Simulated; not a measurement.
(Ti,Zr)B2 alloys, AlB2 type start, 24-atom cells

Cells and atoms relaxed. Order is of the mixed sites (0 random, negative unlike neighbours favoured); cells of high symmetry are ordered arrangements. Sheared cells and those that changed their type are left out. Enthalpies are against end members in the AlB2 type type. This type is the stable form of both end members, TiB2 and ZrB2.

All values below come from PBE (plane waves to 420 eV, PAW). Spin–orbit coupling is left out; the runs are not spin-polarised.

```
site fractions          space group  order in the first shell  volume (Å³/atom)  mixing enthalpy (meV a site of the first mixed sublattice)
----------------------  -----------  ------------------------  ----------------  ----------------------------------------------------------
(1) Ti 0.125, Zr 0.875         Fmmm                     -0.14             10.09                                                          48
(2) Ti 0.250, Zr 0.750         Pmmm                      0.00               [?]                                                         [?]
(3) Ti 0.500, Zr 0.500         Fmmm                     -0.12              9.48                                                         120
(4) Ti 0.500, Zr 0.500         C2/m                     -0.25              9.47                                                         126
(5) Ti 0.500, Zr 0.500         Pmma                      0.00              9.48                                                         113
(6) Ti 0.750, Zr 0.250         Pmmm                      0.00              9.04                                                          93
(7) Ti 0.875, Zr 0.125         Fmmm                     -0.14              8.80                                                          58
```

Problem. Complete the blanks.

Solution. 
- (2) Ti 0.250, Zr 0.750, volume (Å³/atom): 9.89
- (2) Ti 0.250, Zr 0.750, mixing enthalpy (meV a site of the first mixed sublattice): 78
